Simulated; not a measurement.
BaTiO₃ (space group Amm2, No. 38)

BaTiO₃ is modelled in the orthorhombic space group Amm2 (No. 38), Pearson symbol oS10. Cell: a = 3.9709 Å, b = 5.7840 Å, c = 5.8357 Å, α = β = γ = 90.00°. Ba on 2a sees 12 O at 2.774–3.062 Å (cuboctahedral). Ti on 2b is coordinated by 2 O at 1.845 Å and 2 O at 2.000 Å and 2 O at 2.273 Å (octahedral). O1 on 4e sees 1 Ti at 1.845 Å and 1 Ti at 2.273 Å and 4 Ba at 2.805–2.917 Å (octahedral). O2 on 2a is surrounded by 2 Ti at 2.000 Å and 3 Ba at 2.774–2.896 Å and 1 Ba at 3.062 Å (octahedral). (Neighbours: up to the widest gap in distance over summed covalent radii, below 1.35, at either atom; cation-cation and far metal-metal contacts left out.)
(The calculation used a cell of 5 atoms; values per cell refer to that cell.)

Method: PBE, without spin-orbit coupling, earlier PAW set. Γ-centred 8×8×8 mesh, Fermi–Dirac width 0.05 eV.

| Quantity | Value |
|---|---|
| Volume per atom | 13.40 Å³ |
| Density | 5.78 g/cm³ |
| Band gap | 2.40 eV, indirect, T → Γ |
| Electron mass | 0.58 mₑ along a, 1.5 mₑ along b, 0.97 mₑ along c |
| Hole mass | 0.96 mₑ along a, 1.8 mₑ along b, 2.8 mₑ along c |
| Total energy | -2031.960 eV/atom (σ→0; compares only within this code and set-up) |

Effective masses come from finite differences of ±0.01 Å⁻¹. No phonon test of stability was made. All final runs are without spin polarisation. This is not the structure that BaTiO3 has at room temperature and ambient pressure.
